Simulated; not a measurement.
Structure of molten Si$_{36}$C$_{20}$H$_{14}$ (periodic cell): The frame is taken from the liquid, at a set temperature of 2400 K (mean kinetic temperature of the stretch 2515 K), run with the CHGNet potential and a short-range wall. The volume is set by the preparation, not predicted. It is a model cell: composition and starting density were chosen by hand, and all elements were melted together. Levels lie close to the Fermi energy in this frame, and no moments were tried. The stretch lasted under a few ps.

```
C10H7Si18
1.0
    9.84806     0.00000     0.00000
    0.00000     9.84806     0.00000
    0.00000     0.00000     9.84806
Si C H
36 20 14
Direct
  0.67440   0.08009   0.36456
  0.57913   0.78575   0.35633
  0.03116   0.89893   0.45010
  0.28026   0.29973   0.20573
  0.24668   0.93096   0.11513
  0.13935   0.02676   0.62750
  0.18699   0.10756   0.37499
  0.76776   0.20416   0.91518
  0.06293   0.50032   0.00522
  0.85241   0.72600   0.49653
  0.56948   0.37445   0.57954
  0.83114   0.16380   0.21254
  0.81988   0.14730   0.64066
  0.00603   0.35833   0.42101
  0.72065   0.45568   0.03498
  0.77103   0.41914   0.79600
  0.81029   0.96869   0.50076
  0.92274   0.57378   0.29351
  0.83270   0.71593   0.99198
  0.52834   0.08271   0.68770
  0.25105   0.32026   0.96244
  0.06569   0.49403   0.75338
  0.09664   0.07704   0.03888
  0.36579   0.71120   0.69646
  0.00200   0.97080   0.86091
  0.90828   0.36325   0.15369
  0.40109   0.92331   0.43623
  0.89255   0.88991   0.24308
  0.56735   0.52490   0.81850
  0.10908   0.78006   0.77788
  0.24724   0.48646   0.34679
  0.51624   0.29164   0.14370
  0.33262   0.71802   0.46736
  0.45678   0.67824   0.00712
  0.67836   0.94146   0.14126
  0.29838   0.30720   0.59533
  0.01381   0.04166   0.25210
  0.69726   0.14018   0.08291
  0.51218   0.70961   0.81409
  0.68875   0.98634   0.68959
  0.32491   0.98737   0.27116
  0.32071   0.03587   0.73546
  0.49838   0.64067   0.48047
  0.10545   0.34314   0.84993
  0.87377   0.71388   0.17630
  0.95283   0.04189   0.68925
  0.59228   0.53669   0.44898
  0.77077   0.00121   0.84375
  0.27943   0.90038   0.68547
  0.15204   0.19025   0.52454
  0.32803   0.37812   0.78309
  0.44950   0.43373   0.76445
  0.50575   0.21340   0.44528
  0.03930   0.63965   0.91063
  0.73434   0.89192   0.93215
  0.47510   0.21752   0.58434
  0.25319   0.70200   0.81705
  0.20991   0.52920   0.03754
  0.16691   0.79906   0.16577
  0.66487   0.23524   0.12606
  0.54897   0.80712   0.78631
  0.28709   0.47267   0.48246
  0.36663   0.10156   0.25095
  0.34826   0.79186   0.01639
  0.14880   0.24953   0.19790
  0.69235   0.34962   0.58491
  0.03997   0.26616   0.79179
  0.51119   0.31647   0.99006
  0.23039   0.57954   0.23522
  0.62994   0.48067   0.37139
```

Computed with PBE, scalar-relativistic without spin-orbit coupling (plane waves to 420 eV, PAW). Sampling: one k-point at (1/4, 1/4, 1/4); Fermi-Dirac width 0.1 eV; no spin polarisation. One k-point is coarse where levels lie close to the Fermi energy, as here: forces can move by some tenths of an eV/Å on a denser mesh.

Q: What static pressure (without the ions' kinetic part) does the frame have on this sampling and cutoff?

A: 25.3 kbar

Q: Which atoms bear the largest forces, and how large is the r.m.s. force component?

A: Si29 (9.09 eV/Å along [0.69, 0.64, 0.33]), H66 (7.90 eV/Å along [0.97, -0.23, 0.07]), Si11 (7.73 eV/Å along [-0.84, 0.54, -0.11]), C47 (7.33 eV/Å along [-0.59, 0.16, 0.79]), C52 (7.02 eV/Å along [-0.74, -0.51, -0.44]), C54 (5.97 eV/Å along [-0.34, 0.68, -0.65]), C43 (5.21 eV/Å along [0.69, -0.34, -0.64]), C46 (5.02 eV/Å along [0.90, -0.28, 0.34]). The r.m.s. component is 1.91 eV/Å.
